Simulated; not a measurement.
**Carrier doping in AlN**

Take AlN in the zinc blende structure (space group F-43m, No. 216) as the base.

```
AlN
1.0
    0.00000     2.20161     2.20161
    2.20161     0.00000     2.20161
    2.20161     2.20161     0.00000
N Al
1 1
Direct
  0.75000   0.75000   0.75000
  0.00000   0.00000   0.00000
```

Carriers are added at fixed cell with a uniform background; the Fermi–Dirac width is that of 300 K.

Levels (PAW): PBE (420 eV, no spin-orbit coupling); PBEsol (420 eV, spin-orbit coupling left out).

The base cell above is that of PBE; each level relaxes its own structures.

```csv
case,"shift of the gap caused by the change, PBE","shift of the gap caused by the change, PBEsol"
electrons 7.0×10^20 cm⁻³,-0.01 eV,___
electrons 2.0×10^21 cm⁻³,-0.03 eV,-0.01 eV
electrons 5.0×10^21 cm⁻³,-0.06 eV,-0.03 eV
electrons 2.0×10^22 cm⁻³,-0.20 eV,-0.11 eV
holes 7.0×10^20 cm⁻³,+0.03 eV,+0.03 eV
holes 2.0×10^21 cm⁻³,+0.08 eV,___
holes 5.0×10^21 cm⁻³,+0.20 eV,___
holes 2.0×10^22 cm⁻³,+0.81 eV,___
```

### Question
Complete the table.

### Answer

- electrons 7.0×10^20 cm⁻³, shift of the gap caused by the change, PBEsol: 0.00 eV
- holes 2.0×10^21 cm⁻³, shift of the gap caused by the change, PBEsol: +0.08 eV
- holes 5.0×10^21 cm⁻³, shift of the gap caused by the change, PBEsol: +0.19 eV
- holes 2.0×10^22 cm⁻³, shift of the gap caused by the change, PBEsol: +0.78 eV

The two levels differ by at most about 0.09 eV. They put the cases in the same order.

Charged cell with a jellium background: band edges are those of the host's band count, energies are not comparable with the neutral cell, and many-body gap narrowing is missing. All runs are without spin polarisation, so a magnetic state of the holes in the N 2p bands, possible at high doping, was not tried. Stability against distortions was not tested. This is not the structure that AlN has at room temperature and ambient pressure.
